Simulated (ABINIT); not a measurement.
ABINIT 10.0.3, DFT, PBE, plane waves, JTH v2.0 PBE PAW: wurtzite ZnO (Zn4O4), 8 atoms. Basis and mesh were picked for this test and aren't claimed converged.

```text
pseudos "Zn.GGA_PBE-JTH.xml, O.GGA_PBE-JTH.xml"
acell 3*1.0 Angstrom
rprim
   6.5000000000    0.0000000000    0.0000000000
  -1.6250000000    2.8145830000    0.0000000000
   0.0000000000    0.0000000000    5.2070000000
natom 8
ntypat 2
znucl 30 8
typat
1 1 1 1 2 2 2 2
xred
   0.0000000000    0.0000000000    0.0000000000
   0.1666670000    0.6666670000    0.5000000000
   0.5000000000    0.0000000000    0.0000000000
   0.6666670000    0.6666670000    0.5000000000
   0.1666670000    0.6666670000    0.1201420000
   0.0000000000    0.0000000000    0.6201420000
   0.6666670000    0.6666670000    0.1201420000
   0.5000000000    0.0000000000    0.6201420000
ecut 22.0
pawecutdg 44.0
pawovlp -1
nband 40
ngkpt 6 6 6
nshiftk 1
shiftk 0 0 0
nstep 100
tolvrs 1e-09
chkprim 0
chksymtnons 0
chksymbreak 0
occopt 7
tsmear 0.002
diemac 12
prtwf 0
prtden 0
prteig 0
prtebands 0
timopt -2
paral_kgb 1
np_spkpt 32
npband 1
npfft 1
bandpp 40
wfoptalg 114
```

The program reports k-points after symmetry: 64, bands: 40, symmetry operations: 8.

It runs on a single node (AMD EPYC (Zen 5), 96 cores on 1 socket, no SMT, 12 L3 cache groups; 94 cores' worth of CPU time may be used).

Times are wall-clock medians of two to five runs, from launch to exit, with nothing else on the machine. Unless noted, each process is bound to its own block of adjacent cores. Build: conda-forge: MPICH, OpenBLAS, FFTW3, no OpenMP, no ScaLAPACK. Other compilers and libraries give other times. Scratch files lie in a memory file system.

Started as
```bash
OMP_NUM_THREADS=1 mpirun -np 32 abinit run.abi
```
(32 ranks, np_spkpt = 32) it takes 13 s and 11 SCF iterations.

### Question
How long does it take after this change: 8 ranks × 4 threads, np_spkpt = 8?

### Answer
About 28 s (2 runs within 1 %): 2.2× as long. The largest move is in solving the bands at each k-point (vtowfk): 9.3 s to 24 s. What the program resolved moves too: np_spkpt from 32 to 8. Change in the result: energy equal as printed, forces (largest component) under 0.001 meV/Å, pressure equal as printed.
